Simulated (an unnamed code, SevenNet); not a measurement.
How the bulk modulus B0 of rock-salt LaSe moves with the method

No measured value is used here.

```tsv
level (code)	value (GPa)	cell (Å³/atom)
SevenNet-l3i5 (SevenNet)	74.8	28.43
LDA (unnamed code)	82.2	26.68
PBE (unnamed code)	___	28.46
HSE06 (unnamed code)	74.8	28.06
PBE0 (unnamed code)	75.4	28.06
```

Task: What belongs in the gaps?

Result: 
- PBE (unnamed code), value (GPa): 68.5

Each level is taken at its own relaxed cell. Cutoffs and k meshes differ between the levels. The unnamed code's density-functional and Hartree–Fock values are scalar-relativistic unless marked +SOC, with PAW data made under PBE.

Machine-learned potentials (SevenNet-l3i5) are trained on DFT data, which may include these solids.
